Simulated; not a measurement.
**A constructed model of the (111) surface of silicon, (√3x√3)R30° Ag adatom at T4 (bottom of the slab: 3 F on 3 bottom sites)**

Computed with PBE (plane waves to 420 eV, PAW).

Slab: 28 atoms, 13.8 Å thick at the start with caps and adatoms (thin: gaps and levels are the slab's own); k 5x5x1, smearing 0.025 eV, dipole-corrected; 6 atoms held, the rest relaxed; held to the start's symmetry, so lower structures may exist; no spin (no spin-polarised run to compare, though such a face may carry moments), no spin-orbit, no U. The slab shows no gap over 0.04 eV on its mesh. In PBE it is, or lies within 0.01 eV a 1x1 cell of, the lowest of the 2 structures of its composition computed so far; subsurface sites and larger cells were not tried.

work function of the top face: 4.43 eV
energy released by relaxation: 0.64 eV
cost: very roughly 5 core-minutes
